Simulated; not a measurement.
We look at the energy change from cell B to cell A (2 La taken out, in a slab cell with four La sites in each La plane). Reaction: cell B → cell A + 2 La (P6₃/mmc). A negative value means that the right-hand side lies lower.

Cell A: a slab of LaB6 (Pm-3m) cut along (100), 114 atoms, square cell of 8.31 Å (69.0 Å²), symmetry Pmm2 within 0.02 Å, 16.0 Å thick under 17 Å of vacuum, in-plane vectors held at the crystal's; planes from bottom to top: La4B4 | B16 | B4 | La4 | B4 | B16 | B4 | La4 | B4 | B16 | B4 | La4 | B4 | B16 | B4 | La2, its two faces unlike (dipole correction applied); 2 La missing from the crystal's sites; spin state with PBE: run without spin, k-point mesh 3×3×1.
```xyz
114
Lattice="8.3095 0.0000 0.0000 0.0000 8.3095 0.0000 0.0000 0.0000 32.6190" Properties=species:S:1:pos:R:3 pbc="T T T"
La     0.0000     0.0000     8.3011
B      3.3234     2.0774    10.0555
B      0.8316     2.0774    10.0568
B      2.0773     3.3228    10.0566
B      2.0773     0.8319    10.0566
B      2.0747     2.0774    11.3188
B      2.0775     2.0774     8.7413
La     0.0000     0.0000    12.1111
B      3.3240     2.0774    14.2240
B      0.8321     2.0774    14.2333
B      2.0782     3.3235    14.2287
B      2.0782     0.8312    14.2287
B      2.0869     2.0774    15.4732
B      2.0757     2.0774    12.9806
La     0.0000     0.0000    16.3230
B      3.3208     2.0774    18.4052
B      0.8264     2.0774    18.3605
B      2.0677     3.3240    18.3855
B      2.0677     0.8307    18.3855
B      2.0199     2.0774    19.6282
B      2.0876     2.0774    17.1372
La     0.0000     0.0000    20.5781
B      3.3272     2.0774    22.3943
B      0.8480     2.0774    22.6891
B      2.0879     3.3146    22.5549
B      2.0879     0.8402    22.5549
B      2.2517     2.0774    23.7976
B      2.0051     2.0774    21.2988
La     0.0000     4.1548     8.3011
B      3.3234     6.2321    10.0555
B      0.8316     6.2321    10.0568
B      2.0773     7.4776    10.0566
B      2.0773     4.9867    10.0566
B      2.0747     6.2321    11.3188
B      2.0775     6.2321     8.7413
La     0.0000     4.1548    12.1111
B      3.3240     6.2321    14.2240
B      0.8321     6.2321    14.2333
B      2.0782     7.4783    14.2287
B      2.0782     4.9860    14.2287
B      2.0869     6.2321    15.4732
B      2.0757     6.2321    12.9806
La     0.0000     4.1548    16.3230
B      3.3208     6.2321    18.4052
B      0.8264     6.2321    18.3605
B      2.0677     7.4788    18.3855
B      2.0677     4.9855    18.3855
B      2.0199     6.2321    19.6282
B      2.0876     6.2321    17.1372
La     0.0000     4.1548    20.5781
B      3.3272     6.2321    22.3943
B      0.8480     6.2321    22.6891
B      2.0879     7.4693    22.5549
B      2.0879     4.9949    22.5549
B      2.2517     6.2321    23.7976
B      2.0051     6.2321    21.2988
La     4.1548     0.0000     8.2994
B      7.4779     2.0774    10.0568
B      4.9861     2.0774    10.0555
B      6.2322     3.3228    10.0566
B      6.2322     0.8319    10.0566
B      6.2349     2.0774    11.3188
B      6.2320     2.0774     8.7413
La     4.1548     0.0000    12.1073
B      7.4774     2.0774    14.2333
B      4.9855     2.0774    14.2240
B      6.2313     3.3235    14.2287
B      6.2313     0.8312    14.2287
B      6.2226     2.0774    15.4732
B      6.2338     2.0774    12.9806
La     4.1548     0.0000    16.3469
B      7.4831     2.0774    18.3605
B      4.9887     2.0774    18.4052
B      6.2418     3.3240    18.3855
B      6.2418     0.8307    18.3855
B      6.2896     2.0774    19.6282
B      6.2219     2.0774    17.1372
La     4.1548     0.0000    20.4347
B      7.4615     2.0774    22.6891
B      4.9823     2.0774    22.3943
B      6.2216     3.3146    22.5549
B      6.2216     0.8402    22.5549
B      6.0578     2.0774    23.7976
B      6.3044     2.0774    21.2988
La     4.1548     4.1548     8.2994
B      7.4779     6.2321    10.0568
B      4.9861     6.2321    10.0555
B      6.2322     7.4776    10.0566
B      6.2322     4.9867    10.0566
B      6.2349     6.2321    11.3188
B      6.2320     6.2321     8.7413
La     4.1548     4.1548    12.1073
B      7.4774     6.2321    14.2333
B      4.9855     6.2321    14.2240
B      6.2313     7.4783    14.2287
B      6.2313     4.9860    14.2287
B      6.2226     6.2321    15.4732
B      6.2338     6.2321    12.9806
La     4.1548     4.1548    16.3469
B      7.4831     6.2321    18.3605
B      4.9887     6.2321    18.4052
B      6.2418     7.4788    18.3855
B      6.2418     4.9855    18.3855
B      6.2896     6.2321    19.6282
B      6.2219     6.2321    17.1372
La     4.1548     4.1548    20.4347
B      7.4615     6.2321    22.6891
B      4.9823     6.2321    22.3943
B      6.2216     7.4693    22.5549
B      6.2216     4.9949    22.5549
B      6.0578     6.2321    23.7976
B      6.3044     6.2321    21.2988
La     4.1548     0.0000    24.3395
La     4.1548     4.1548    24.3395
```

Cell B: a slab of LaB6 (Pm-3m) cut along (100), 116 atoms, square cell of 8.31 Å (69.0 Å²), symmetry P4/mmm within 0.02 Å, 16.0 Å thick under 17 Å of vacuum, in-plane vectors held at the crystal's; planes from bottom to top: La4B4 | B16 | B4 | La4 | B4 | B16 | B4 | La4 | B4 | B16 | B4 | La4 | B4 | B16 | La4B4; all atoms within 0.5 Å of the crystal's sites, so no reconstruction; spin state with PBE: run without spin, k-point mesh 3×3×1.
```
CELL_PARAMETERS angstrom
      8.30950     0.00000     0.00000
      0.00000     8.30950     0.00000
      0.00000     0.00000    32.61901
ATOMIC_POSITIONS crystal
  La 0.00000 0.00000 0.25473
  B  0.39987 0.25000 0.30846
  B  0.10013 0.25000 0.30846
  B  0.25000 0.39987 0.30846
  B  0.25000 0.10013 0.30846
  B  0.25000 0.25000 0.34720
  B  0.25000 0.25000 0.26813
  La 0.00000 0.00000 0.37160
  B  0.40011 0.25000 0.43633
  B  0.09989 0.25000 0.43633
  B  0.25000 0.40011 0.43633
  B  0.25000 0.09989 0.43633
  B  0.25000 0.25000 0.47449
  B  0.25000 0.25000 0.39805
  La 0.00000 0.00000 0.50000
  B  0.40011 0.25000 0.56367
  B  0.09989 0.25000 0.56367
  B  0.25000 0.40011 0.56367
  B  0.25000 0.09989 0.56367
  B  0.25000 0.25000 0.60195
  B  0.25000 0.25000 0.52551
  La 0.00000 0.00000 0.62840
  B  0.39987 0.25000 0.69154
  B  0.10013 0.25000 0.69154
  B  0.25000 0.39987 0.69154
  B  0.25000 0.10013 0.69154
  B  0.25000 0.25000 0.73187
  B  0.25000 0.25000 0.65280
  La 0.00000 0.50000 0.25473
  B  0.39987 0.75000 0.30846
  B  0.10013 0.75000 0.30846
  B  0.25000 0.89987 0.30846
  B  0.25000 0.60013 0.30846
  B  0.25000 0.75000 0.34720
  B  0.25000 0.75000 0.26813
  La 0.00000 0.50000 0.37160
  B  0.40011 0.75000 0.43633
  B  0.09989 0.75000 0.43633
  B  0.25000 0.90011 0.43633
  B  0.25000 0.59989 0.43633
  B  0.25000 0.75000 0.47449
  B  0.25000 0.75000 0.39805
  La 0.00000 0.50000 0.50000
  B  0.40011 0.75000 0.56367
  B  0.09989 0.75000 0.56367
  B  0.25000 0.90011 0.56367
  B  0.25000 0.59989 0.56367
  B  0.25000 0.75000 0.60195
  B  0.25000 0.75000 0.52551
  La 0.00000 0.50000 0.62840
  B  0.39987 0.75000 0.69154
  B  0.10013 0.75000 0.69154
  B  0.25000 0.89987 0.69154
  B  0.25000 0.60013 0.69154
  B  0.25000 0.75000 0.73187
  B  0.25000 0.75000 0.65280
  La 0.50000 0.00000 0.25473
  B  0.89987 0.25000 0.30846
  B  0.60013 0.25000 0.30846
  B  0.75000 0.39987 0.30846
  B  0.75000 0.10013 0.30846
  B  0.75000 0.25000 0.34720
  B  0.75000 0.25000 0.26813
  La 0.50000 0.00000 0.37160
  B  0.90011 0.25000 0.43633
  B  0.59989 0.25000 0.43633
  B  0.75000 0.40011 0.43633
  B  0.75000 0.09989 0.43633
  B  0.75000 0.25000 0.47449
  B  0.75000 0.25000 0.39805
  La 0.50000 0.00000 0.50000
  B  0.90011 0.25000 0.56367
  B  0.59989 0.25000 0.56367
  B  0.75000 0.40011 0.56367
  B  0.75000 0.09989 0.56367
  B  0.75000 0.25000 0.60195
  B  0.75000 0.25000 0.52551
  La 0.50000 0.00000 0.62840
  B  0.89987 0.25000 0.69154
  B  0.60013 0.25000 0.69154
  B  0.75000 0.39987 0.69154
  B  0.75000 0.10013 0.69154
  B  0.75000 0.25000 0.73187
  B  0.75000 0.25000 0.65280
  La 0.50000 0.50000 0.25473
  B  0.89987 0.75000 0.30846
  B  0.60013 0.75000 0.30846
  B  0.75000 0.89987 0.30846
  B  0.75000 0.60013 0.30846
  B  0.75000 0.75000 0.34720
  B  0.75000 0.75000 0.26813
  La 0.50000 0.50000 0.37160
  B  0.90011 0.75000 0.43633
  B  0.59989 0.75000 0.43633
  B  0.75000 0.90011 0.43633
  B  0.75000 0.59989 0.43633
  B  0.75000 0.75000 0.47449
  B  0.75000 0.75000 0.39805
  La 0.50000 0.50000 0.50000
  B  0.90011 0.75000 0.56367
  B  0.59989 0.75000 0.56367
  B  0.75000 0.90011 0.56367
  B  0.75000 0.59989 0.56367
  B  0.75000 0.75000 0.60195
  B  0.75000 0.75000 0.52551
  La 0.50000 0.50000 0.62840
  B  0.89987 0.75000 0.69154
  B  0.60013 0.75000 0.69154
  B  0.75000 0.89987 0.69154
  B  0.75000 0.60013 0.69154
  B  0.75000 0.75000 0.73187
  B  0.75000 0.75000 0.65280
  La 0.00000 0.00000 0.74527
  La 0.00000 0.50000 0.74527
  La 0.50000 0.00000 0.74527
  La 0.50000 0.50000 0.74527
```

Reference: La (P6₃/mmc), 4 atoms in the cell, k-point mesh 18×18×6 on the run's own vectors. Conventional cell: a = b = 3.769 Å, c = 12.113 Å, α = β = 90.00°, γ = 120.00°.

Computed with an electronic-structure code (plane waves, PAW), the program's default PAW set, cutoff 420 eV. The structures are at rest with PBE, within the held lattices. Neutral cells; Fermi-Dirac smearing of at most 0.10 eV in the solids, energies taken to zero width. Larger cells are relaxed from a start prepared with the learned potential CHGNet, on a coarser mesh till forces fall under 0.03 eV/Å, which some starts already meet. A dispersion term (D3(BJ), or D4 for r2SCAN) was computed beside these levels and is taken off wherever the name lacks it. Space groups of crystals are read within 0.01 Å. No zero-point or thermal terms. No structure search was made; lower ones may exist. The runs are scalar-relativistic, without spin-orbit coupling. Values are for these cell sizes. Cell A has symmetry Pmm2 within 0.02 Å and got no random move, so less symmetric positions, which may lie lower, weren't tried.

Question: Predict the value from PBE.

Answer: 6.87 eV, for cell B → cell A + 2 La (P6₃/mmc).

The program is an electronic-structure code.
